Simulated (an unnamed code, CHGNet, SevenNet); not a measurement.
**TiRh (P4/mmm, No. 123): properties by level of theory**

| level (code) | lattice parameter a (Å) | lattice parameter c (Å) |
|---|---|---|
| CHGNet 0.3.0 | 2.989 | 3.375 |
| SevenNet-0 | 2.943 | 3.477 |
| SevenNet-l3i5 | ___ | ___ |
| PBE (unnamed code) | ___ | 3.419 |
| PBEsol (unnamed code) | 2.921 | 3.384 |
| r²SCAN (unnamed code) | ___ | 3.396 |

**Question.** Some entries are withheld; supply them.

**Answer.** 
- SevenNet-l3i5, lattice parameter a (Å): 2.958
- SevenNet-l3i5, lattice parameter c (Å): 3.441
- PBE (unnamed code), lattice parameter a (Å): 2.961
- r²SCAN (unnamed code), lattice parameter a (Å): 2.945

The unnamed code's density-functional and Hartree–Fock values are scalar-relativistic unless marked +SOC, with PAW data made under PBE.

The crystal itself was run without spin with r²SCAN; a magnetic state was not tried in these runs.

Computed values are for the static lattice.
